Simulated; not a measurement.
Base system: Rb in the bcc (W type) structure (space group Im-3m, No. 229).

```
CELL_PARAMETERS angstrom
     -2.87447     2.87447     2.87447
      2.87447    -2.87447     2.87447
      2.87447     2.87447    -2.87447
ATOMIC_POSITIONS crystal
  Rb 0.00000 0.00000 0.00000
```

The other end (x = 1) is Li in the bcc (W type) structure (space group Im-3m, No. 229): 20.99 Å³/atom, gap zero.

Calculations: r2SCAN (plane waves to 500 eV, PAW, no spin-orbit coupling), earlier PAW set.

Before the change:

Volume per atom: 95.00 Å³

Modification: a fraction x = 0.667 of the Rb sites is given to Li, ordered in a cell of 3 atoms (starting symmetry I4/mmm) and fully relaxed.

Tabulated Pauling electronegativity and covalent radius: Rb 0.82, 2.20 Å; Li 0.98, 1.28 Å.

Starting cell:

```yaml
crystal:
  lattice:
    - [0.00000, -4.50327, 0.00000]
    - [0.00000, 0.00000, -4.50327]
    - [6.75490, 2.25163, 2.25163]
  atoms:
    - { symbol: Li, position: [0.00000, 0.00000, 0.00000] }
    - { symbol: Rb, position: [0.33333, 0.33333, 0.66667] }
    - { symbol: Li, position: [0.66667, 0.66667, 0.33333] }
```

Problem. What happens to the volume per atom?

Solution. The volume per atom decreases by 54.03 Å³ to 40.97 Å³.

Problem. How does this affect the mixing energy?

Solution. The mixing energy comes out as +0.14 eV/atom (to 0.01 eV only: unlike meshes or grids).

Each cell is one ordered arrangement of few atoms, which overstates ordering effects compared with a random alloy. No phonon test of stability was made.

The program is a first-principles code.
